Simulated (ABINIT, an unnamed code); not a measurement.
An unnamed-code input for a self-consistent single point of AlAs (F-43m, 2 atoms in the cell) (DFT, PBE, plane waves, PAW files):

Unnamed-code input:
```yaml
# AlAs
crystal:
  lattice:
    - [0.000000, 2.770574, 2.770574]
    - [2.770574, 0.000000, 2.770574]
    - [2.770574, 2.770574, 0.000000]
  atoms:
    - { symbol: Al, position: [0.000000, 0.000000, 0.000000] }
    - { symbol: As, position: [0.750000, 0.750000, 0.750000] }
basis:
  ecutwfc: 30.9 Ry
kpoints:
  mp_grid: { grid: [10, 10, 10] }
hamiltonian:
  xc: pbe
  pseudopotentials: { paw: { folder: ./paw }, kind: paw }
scf:
  occupations: { method: fixed }
output:
  forces: true
  eigenvalues: true
  stress: true
```

**Question.** Give the ABINIT input for the same structure, mesh, smearing and functional.

**Answer.** One input that does it (others would too):

```
# AlAs, PseudoDojo nc-sr-05 PBE standard
pp_dirpath "./"
pseudos "Al.upf, As.upf"
acell 7.4042933929 7.4042933929 7.4042933929
rprim
        -0.0000000000    0.7071067812    0.7071067812
         0.7071067812   -0.0000000000    0.7071067812
         0.7071067812    0.7071067812   -0.0000000000
natom 2
ntypat 2
znucl 13 33
typat 1 2
xred
         0.0000000000    0.0000000000    0.0000000000
         0.7500000000    0.7500000000    0.7500000000
ecut 84 Ry
ixc 11
occopt 1
nband 12
kptopt 1
ngkpt 10 10 10
nshiftk 1
shiftk 0 0 0
nstep 60
tolvrs 1.0e-12
diemac 9
prtwf 0
prtden 0
enunit 2
```

Basis, cutoffs, solver keys and any potentials are the target program's own. This input uses DFT, PBE, plane waves, norm-conserving pseudopotentials (PseudoDojo nc-sr-05 PBE standard). Both were run: pressure 8.25 GPa in the unnamed code and 8.27 in ABINIT; gap on the mesh 1.329 eV in the unnamed code and 1.322 in ABINIT. The unnamed code's pressure is the one without its finite-basis correction.

On ABINIT: the starting cell comes from a database of computed structures (which also holds hypothetical and non-ambient phases and stackings), without a prior relaxation at this level. Its lattice was rescaled by a random factor within 2.5 % of one. For this run, on top of that: lattice scaled by 0.98. With a pressure of about 8 GPa the cell is away from its equilibrium volume at this level.

On the unnamed code: the starting cell comes from a database of computed structures (which also holds hypothetical and non-ambient phases and stackings), without a prior relaxation at this level. Its lattice was rescaled by a random factor within 2.5 % of one. For this run, on top of that: lattice scaled by 0.98. With a pressure of about 8 GPa the cell is away from its equilibrium volume at this level.
